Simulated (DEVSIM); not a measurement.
Device: TiN/Al2O3/n-In0.53Ga0.47As capacitor, at 300 K.

```
layer (left to right)        material  thickness (nm)  Nd (cm⁻³)
---------------------  --------------  --------------  ---------
1                               Al2O3            23.0          -
2                      In0.53Ga0.47As            2600     4.8e16
```

Metal gate on the left, work function 4.7 eV. Fixed charge at the semiconductor interface -2e11 cm⁻² (in units of +e); interface traps 8.1e10 cm⁻² eV⁻¹, uniform in energy, neutral level at 0.5 of the gap above the valence band.

Constants are typed, rounded textbook-type inputs, not results; the design itself was drawn at random and stands for no fabricated device. Values at 300 K.

| parameter | Al2O3 | In0.53Ga0.47As |
|---|---|---|
| gap (eV) | 6.8 | 0.74 |
| affinity (eV) | 1.35 | 4.51 |
| permittivity | 9 | 13.9 |
| Nc (cm⁻³) | - | 2.1e17 |
| Nv (cm⁻³) | - | 7.7e18 |

Simulated with DEVSIM: 1D Poisson equation in equilibrium, Boltzmann statistics, complete ionisation; no quantum confinement or tunnelling. Metal contacts follow the ideal Schottky-Mott rule: no Fermi-level pinning, no interface dipoles.

Question: Give the band bending (positive: bands bend down) and minority sheet density.

Answer: 
```json
[
 {"Vg (V)": "-1.3", "ψs (V)": "-0.699", "minority carriers (cm⁻²)": "1.1e12"},
 {"Vg (V)": "-1", "ψs (V)": "-0.672", "minority carriers (cm⁻²)": "5.3e11"},
 {"Vg (V)": "-0.7", "ψs (V)": "-0.606", "minority carriers (cm⁻²)": "5.7e10"},
 {"Vg (V)": "-0.4", "ψs (V)": "-0.399", "minority carriers (cm⁻²)": "< 1e8"},
 {"Vg (V)": "-0.1", "ψs (V)": "-0.189", "minority carriers (cm⁻²)": "< 1e8"},
 {"Vg (V)": "0.2", "ψs (V)": "-0.022", "minority carriers (cm⁻²)": "< 1e8"}
]
```
